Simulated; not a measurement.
**diamond: the defect B on the C site + 1 H**

The numbers are results of PBE, PAW (plane waves to 420 eV), not measurements. Details: 64-site cell; 2×2×2 shifted k-points; start: the C site; H at the bond centre; not converged in cell size.

Neighbours after relaxation, in Å: of the B atom: H 1.20, C 1.54, C 1.54, C 1.62, C 1.83; of the H atom: C 1.16, B 1.20, C 1.54, C 1.86, C 1.87.

Formation energies E_f are those of the neutral cell. Chemical conditions: impurity bounded by its compound with the host (Δμ(C) = 0.14 eV, Δμ(B) = -0.16 eV, Δμ(H) = -0.35 eV, bounded by B4C (Cm), CH4 molecule; only phases computed here count, gases as isolated molecules at 0 K). Reference phases: B: alpha boron, C: graphite, H: H2 molecule in a box.

```tsv
charge	moment (μB)	point group	largest move off a lattice site (Å)	E_f, impurity bounded by its compound with the host (eV)
0	not spin-polarised	Cs	0.16	3.46
```

Point groups are those of the whole cell at tolerances of 0.03 and 0.1 Å ("near" where only the looser one holds); none is given for unsettled states.

No other site or start that was run ended lower by more than 0.1 eV.
